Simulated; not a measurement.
**Report: diamond-structure Ge (Fd-3m), uniaxial stress along [110]**

Cell and atoms are relaxed with PBEsol to each stress (compression positive); bands and masses by r2SCAN with spin-orbit coupling, rigid bands (plane waves, PAW). Strains are changes of length against the unloaded cell.

```
Ge
1.0
    0.00000     2.83809     2.83809
    2.83809     0.00000     2.83809
    2.83809     2.83809     0.00000
Ge
2
Direct
  0.00000   0.00000   0.00000
  0.25000   0.25000   0.25000
```

```csv
stress (GPa),strain [110] (%),strain [1−10] (%),strain [00−1] (%),gap (eV),mean mₑ*
-4.20,4.20,-0.21,-1.55,closed,-
0,0,0,0,0.258,-
1.40,-1.18,0.07,0.42,0.233,0.120
4.20,-3.37,0.25,1.22,closed,-
```

[110] is the direction of the load. Masses are conductivity masses at 300 K in electron masses, harmonic means over x, y and z. Closed means a gap under a few hundredths of an eV.

From the two loads next to zero, find the mean (secant) modulus between them and the ratio of transverse to axial strain, taking [1−10].

Between -4.20 and 1.40 GPa the strain along [110] changes by -5.38 % and that along [1−10] by 0.28 %. The secant modulus is 5.60/0.0538 = 104 GPa and the ratio of the strains 0.05 (PBEsol, atoms relaxed). This isn't the Young modulus at zero load: the crystal is softer in tension than in compression, and most of this range is tension.

Masses are those of dilute carriers in rigid bands with one relaxation time, without polarons. Third decimals of gaps are kept for the arithmetic. Every relaxation keeps the diamond-structure phase (space group Imma under this load), so a transition, a distortion that breaks the symmetry or fracture can't show. The smearing differs between some rows.
